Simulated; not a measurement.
Base system: NbAs (space group I4_1md, No. 109; a = 3.439 Å, c = 11.593 Å).

The other end (x = 1) is NbB (space group I4_1md, No. 109; a hypothetical phase, not in the database extracts checked): 12.67 Å³/atom, gap zero; this end may not be an ambient phase.

Computed with PBEsol (plane waves to 420 eV, PAW, scalar-relativistic without spin-orbit coupling).

Base values:

- Shortest interatomic distance: 2.603 Å
- Band gap: zero

It is then changed as follows: a fraction x = 0.667 of the As sites is given to B, ordered in a cell of 12 atoms (starting symmetry C2) and fully relaxed.

Starting cell:

```yaml
crystal:
  lattice:
    - [-3.22728, 3.22728, 0.00000]
    - [-1.61364, 1.61364, -5.43908]
    - [-6.45455, -3.22728, 0.00000]
  atoms:
    - { symbol: Nb, position: [0.99874, 0.00252, 0.00000] }
    - { symbol: Nb, position: [0.66541, 0.00252, 0.66667] }
    - { symbol: Nb, position: [0.33207, 0.00252, 0.33333] }
    - { symbol: Nb, position: [0.58207, 0.50252, 0.83333] }
    - { symbol: Nb, position: [0.24874, 0.50252, 0.50000] }
    - { symbol: Nb, position: [0.91541, 0.50252, 0.16667] }
    - { symbol: B, position: [0.41726, 0.16548, 0.00000] }
    - { symbol: As, position: [0.08393, 0.16548, 0.66667] }
    - { symbol: As, position: [0.75059, 0.16548, 0.33333] }
    - { symbol: B, position: [0.00059, 0.66548, 0.83333] }
    - { symbol: B, position: [0.66726, 0.66548, 0.50000] }
    - { symbol: B, position: [0.33393, 0.66548, 0.16667] }
```

### Question
Predict the new shortest interatomic distance.

### Answer
The shortest interatomic distance shrinks by 0.3654 Å to 2.237 Å.

### Question
How does this affect the mixing energy?

### Answer
The mixing energy amounts to +0.07 eV/atom (to 0.01 eV only: unlike meshes or grids) (against an end that may be hypothetical).

### Question
What does the calculation give for the band gap after the change?

### Answer
The band gap is still zero.

Each cell is one ordered arrangement of few atoms, which overstates ordering effects compared with a random alloy. No phonon test of stability was made. The final runs are not spin-polarised. The zero or small gap of Nb3B2As, NbAs and NbB can change with the level of theory.

The program is an electronic-structure code.
